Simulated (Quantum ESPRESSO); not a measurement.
Output of a Quantum ESPRESSO run (abridged):

```
     Message from routine setup:
     using ibrav=0 with symmetry is DISCOURAGED, use correct ibrav instead
     G-vector sticks info
     --------------------
     sticks:   dense  smooth     PW     G-vecs:    dense   smooth      PW
     Sum        3269    2611    739               118211    84577   12839

     bravais-lattice index     =            0
     lattice parameter (alat)  =      14.7399  a.u.
     unit-cell volume          =    2471.0830 (a.u.)^3
     number of atoms/cell      =           30
     number of atomic types    =            3
     number of electrons       =       204.00
     number of Kohn-Sham states=          122
     kinetic-energy cutoff     =      40.0000  Ry
     charge density cutoff     =     200.0000  Ry
     scf convergence threshold =      1.0E-10
     mixing beta               =       0.7000
     number of iterations used =            8  plain     mixing
     Exchange-correlation= SLA  PW   PSX  PSC
                           (   1   4  10   8   0   0   0)

     crystal axes: (cart. coord. in units of alat)
               a(1) = (   0.816175   0.471219   0.334383 )
               a(2) = (  -0.816175   0.471219   0.334383 )
               a(3) = (   0.000000  -0.942437   0.334383 )

     reciprocal axes: (cart. coord. in units 2 pi/alat)
               b(1) = (  0.612614  0.353693  0.996861 )
               b(2) = ( -0.612614  0.353693  0.996861 )
               b(3) = (  0.000000 -0.707386  0.996861 )

     ./mg_pbesol_v1.4.uspp.F.UPF
     Pseudo is Ultrasoft, Zval = 10.0
     Using radial grid of  821 points,  7 beta functions with:
     Q(r) pseudized with  8 coefficients,  rinner =    1.200   1.200   1.200
                                                       1.200   1.200

     ./s_pbesol_v1.4.uspp.F.UPF
     Pseudo is Ultrasoft + core correction, Zval =  6.0
     Using radial grid of  907 points,  6 beta functions with:
   [... lines left out ...]
   [... 19 lines left out ...]
        26        O      tau(  26) = (  -0.3216299   0.1265929   0.2779326  )
        27        O      tau(  27) = (  -0.0511823   0.3418361   0.7252168  )
        28        O      tau(  28) = (   0.0511823  -0.3418361   0.2779326  )
        29        O      tau(  29) = (  -0.2704476  -0.2152432   0.7252168  )
        30        O      tau(  30) = (   0.2704476   0.2152432   0.2779326  )

     number of k points=     6  Gaussian smearing, width (Ry)=  0.0007
                       cart. coord. in units 2pi/alat
        k(    1) = (   0.0000000   0.0000000   0.0000000), wk =   0.0740741
        k(    2) = (   0.0000000  -0.2357953   0.3322868), wk =   0.4444444
        k(    3) = (  -0.2042047  -0.1178976   0.6645737), wk =   0.4444444
        k(    4) = (  -0.2042047   0.3536929   0.0000000), wk =   0.4444444
        k(    5) = (   0.0000000   0.0000000   0.9968605), wk =   0.1481481
        k(    6) = (   0.0000000   0.4715905   0.3322868), wk =   0.4444444

     Dense  grid:   118211 G-vectors     FFT dimensions: (  72,  72,  72)

     Smooth grid:    84577 G-vectors     FFT dimensions: (  60,  60,  60)

     Initial potential from superposition of free atoms

     starting charge     202.1984, renormalised to     204.0000
     Self-consistent Calculation

     iteration #  1     ecut=    40.00 Ry     beta= 0.70
     Davidson diagonalization with overlap
     ethr =  1.00E-02,  avg # of iterations =  4.0

     total energy              =   -1473.44232159 Ry
     estimated scf accuracy    <       6.18901303 Ry

     iteration #  2     ecut=    40.00 Ry     beta= 0.70
     Davidson diagonalization with overlap
     ethr =  3.03E-03,  avg # of iterations =  3.0

     total energy              =   -1474.45807003 Ry
     estimated scf accuracy    <      10.18521605 Ry

     iteration #  3     ecut=    40.00 Ry     beta= 0.70
     Davidson diagonalization with overlap
     ethr =  3.03E-03,  avg # of iterations =  2.0

     total energy              =   -1476.44632014 Ry
     estimated scf accuracy    <       0.11963560 Ry

   [... 9 blocks of this kind left out ...]

     iteration # 13     ecut=    40.00 Ry     beta= 0.70
     Davidson diagonalization with overlap
     ethr =  7.03E-13,  avg # of iterations =  3.0

     total energy              =   -1476.49688492 Ry
     estimated scf accuracy    <          1.8E-10 Ry

     iteration # 14     ecut=    40.00 Ry     beta= 0.70
     Davidson diagonalization with overlap
     ethr =  1.00E-13,  avg # of iterations =  2.0
     End of self-consistent calculation

          k = 0.0000 0.0000 0.0000 ( 10551 PWs)   bands (ev):

   -68.3917 -68.3914 -68.3911 -68.3911 -68.3910 -68.3910 -35.3805 -35.3805
   -35.3786 -35.3786 -35.3776 -35.3737 -35.3607 -35.3607 -35.3598 -35.3598
   -35.3564 -35.3559 -35.3336 -35.3309 -35.3306 -35.3306 -35.3290 -35.3290
   -17.0689 -16.8025 -16.7731 -16.7731 -16.7623 -16.7623 -13.7761 -13.7605
   -13.7605 -13.6955 -13.6955 -13.6438 -13.5734 -13.5734 -13.5024 -13.4070
   -13.4070 -13.3865  -5.9280  -5.1559  -5.1559  -4.7627  -4.7627  -4.7020
    -2.4969  -1.9629  -1.9629  -1.8584  -1.8404  -1.8404  -1.4472  -1.3928
    -1.3648  -1.3648  -1.2523  -1.2523  -0.9689  -0.6459  -0.6459  -0.6445
    -0.6445  -0.5159   0.6689   0.6689   1.0985   1.0985   1.3301   1.3587
     1.3587   1.4304   1.7758   1.7758   2.1713   2.2271   2.2271   2.4797
     2.6024   2.7609   2.8265   2.8265   2.9214   2.9786   3.0118   3.0118
     3.1292   3.1292   3.3805   3.6790   3.6790   3.7589   3.7589   3.7920
     3.9118   4.7041   4.7041   4.8084   4.8084   4.8357  10.1372  10.2313
    10.5197  10.5244  10.5244  10.5571  10.7162  10.7162  11.3782  11.3782
    11.5675  11.5675  11.8426  12.7341  12.9806  12.9806  13.2511  13.2511
    13.5179  13.6528

          k = 0.0000-0.2358 0.3323 ( 10554 PWs)   bands (ev):

   -68.3916 -68.3913 -68.3913 -68.3912 -68.3909 -68.3908 -35.3814 -35.3807
   -35.3782 -35.3777 -35.3769 -35.3746 -35.3614 -35.3608 -35.3589 -35.3583
   -35.3572 -35.3566 -35.3330 -35.3315 -35.3308 -35.3306 -35.3291 -35.3287
   -16.9992 -16.8570 -16.8208 -16.7985 -16.7442 -16.7333 -13.8114 -13.7636
   -13.7128 -13.6515 -13.6465 -13.6145 -13.5941 -13.5625 -13.5287 -13.4541
   -13.4219 -13.4097  -5.7072  -5.2433  -5.1109  -4.9604  -4.8193  -4.7293
    -2.4704  -2.1822  -1.9408  -1.8619  -1.7969  -1.7759  -1.4300  -1.3905
    -1.3302  -1.2787  -1.1579  -1.0990  -0.9726  -0.8562  -0.8022  -0.6573
    -0.5487  -0.4684   0.6927   0.8333   1.0751   1.1869   1.2400   1.2800
     1.3754   1.5673   1.8516   1.9041   2.1156   2.1407   2.2946   2.3392
     2.4732   2.4994   2.6747   2.7420   2.8274   2.9173   3.0055   3.1432
   [... lines left out ...]
     the Fermi energy is     8.6125 ev
!    total energy              =   -1476.49688492 Ry
   [... lines left out ...]

     convergence has been achieved in  14 iterations

     Forces acting on atoms (cartesian axes, Ry/au):

     atom    1 type  1   force =     0.00107547    0.00173428   -0.00030905
     atom    2 type  1   force =    -0.00107547   -0.00173428    0.00030905
     atom    3 type  1   force =    -0.00203966    0.00006424   -0.00030905
     atom    4 type  1   force =     0.00203966   -0.00006424    0.00030905
     atom    5 type  1   force =     0.00096419   -0.00179852   -0.00030905
     atom    6 type  1   force =    -0.00096419    0.00179852    0.00030905
   [... 19 lines left out ...]
     atom   26 type  3   force =    -0.00234497    0.00160362   -0.00317985
     atom   27 type  3   force =     0.00021629    0.00283261    0.00317985
     atom   28 type  3   force =    -0.00021629   -0.00283261   -0.00317985
     atom   29 type  3   force =    -0.00256126   -0.00122899    0.00317985
     atom   30 type  3   force =     0.00256126    0.00122899   -0.00317985

     Total force =     0.020287     Total SCF correction =     0.000010

          total   stress  (Ry/bohr**3)                   (kbar)     P=      -20.78
  -0.00014808  -0.00000000   0.00000000          -21.78       -0.00        0.00
   0.00000000  -0.00014808  -0.00000000            0.00      -21.78       -0.00
   0.00000000  -0.00000000  -0.00012761            0.00       -0.00      -18.77

   JOB DONE.
```

Problem. Reconstruct the input of this run.

Solution. Other spellings and defaults could give the same log, and not every line can be read from it. The input that was run (DFT, PBEsol, plane waves, GBRV 1.5 ultrasoft (PBESOL) pseudopotentials):

```fortran
&control
  calculation = 'scf'
  prefix = 'scf'
  outdir = './tmp/'
  pseudo_dir = './'
  tprnfor = .true.
  tstress = .true.
/
&system
  ibrav = 0
  nat = 30
  ntyp = 3
  ecutwfc = 40
  ecutrho = 200
  occupations = 'smearing'
  smearing = 'gauss'
  degauss = 0.000734986
/
&electrons
  conv_thr = 1e-10
  mixing_beta = 0.7
/
ATOMIC_SPECIES
Mg    24.3050  mg_pbesol_v1.4.uspp.F.UPF
S     32.0600  s_pbesol_v1.4.uspp.F.UPF
O     15.9990  o_pbesol_v1.2.uspp.F.UPF
ATOMIC_POSITIONS angstrom
Mg    4.3511636338   -1.1747702101    4.5435104820
Mg   -4.3511636338    1.1747702101    3.2810895180
Mg   -1.1582009714    4.3556033479    4.5435104820
Mg    1.1582009714   -4.3556033479    3.2810895180
Mg   -3.1929626625   -3.1808331379    4.5435104820
Mg    3.1929626625    3.1808331379    3.2810895180
S     2.0816168505    0.1373909970    2.3840773740
S    -2.0816168505   -0.1373909970    5.4405226260
S    -1.1597925189    1.7340375750    2.3840773740
S     1.1597925189   -1.7340375750    5.4405226260
S    -0.9218243316   -1.8714285720    2.3840773740
S     0.9218243316    1.8714285720    5.4405226260
O     4.9496491684    2.0865568505    3.5461869660
O    -4.9496491684   -2.0865568505    4.2784130340
O    -4.2818358232    3.2432434944    3.5461869660
O     4.2818358232   -3.2432434944    4.2784130340
O    -0.6678133452   -5.3298003450    3.5461869660
O     0.6678133452    5.3298003450    4.2784130340
O     3.5103172407   -0.1861284132    2.8914244380
O    -3.5103172407    0.1861284132    4.9331755620
O    -1.5939666861    3.1330881124    2.8914244380
O     1.5939666861   -3.1330881124    4.9331755620
O    -1.9163505546   -2.9469596992    2.8914244380
O     1.9163505546    2.9469596992    4.9331755620
O     2.5087245467   -0.9874288747    5.6567163240
O    -2.5087245467    0.9874288747    2.1678836760
O    -0.3992237834    2.6663336259    5.6567163240
O     0.3992237834   -2.6663336259    2.1678836760
O    -2.1095007633   -1.6789047512    5.6567163240
O     2.1095007633    1.6789047512    2.1678836760
K_POINTS automatic
3 3 3  0 0 0
CELL_PARAMETERS angstrom
   6.3661901355     3.6755215884     2.6082000000
  -6.3661901355     3.6755215884     2.6082000000
   0.0000000000    -7.3510431769     2.6082000000
```

The starting cell comes from a database of computed structures (which also holds hypothetical and non-ambient phases and stackings), without a prior relaxation at this level.
